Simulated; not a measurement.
Start from SnS$_{2}$ in the CdI2 type structure (space group P-3m1, No. 164; a = 3.6694 Å, c = 5.8062 Å; layered, stacked along the Cartesian z axis). Axes: x lies along a and z along c of the hexagonal cell.

(Cell as relaxed with PBE-D3(BJ).)

Levels (PAW): PBE-D3(BJ) (420 eV, no spin-orbit coupling); r2SCAN+rVV10 (500 eV, scalar-relativistic without spin-orbit coupling).

Each level relaxes its own structure.

```tsv
base	PBE-D3(BJ)	r2SCAN+rVV10
volume per atom	22.57 Å³	23.07 Å³
lattice parameter a	3.669 Å	3.661 Å
band gap	1.27 eV	1.76 eV
```

Perturbation: uniaxial strain ε_yy = −1.62 %, all other strain components held at zero, atoms relaxed at fixed cell.

```csv
quantity,PBE-D3(BJ),r2SCAN+rVV10
band gap,1.23 eV,1.71 eV
"stress (xx, yy, zz, yz, xz, xy; compression positive)","(0.57, 2.14, 0.23, 0.04, 0.00, 0.00) GPa","(0.62, 2.31, 0.21, 0.05, 0.00, 0.00) GPa"
```

PBE-D3(BJ)'s band gap lies 0.48 eV below r2SCAN+rVV10's. Neither level is exact; r2SCAN+rVV10 is the comparison here, not a measurement.

Whether these cells are dynamically stable was not tested.
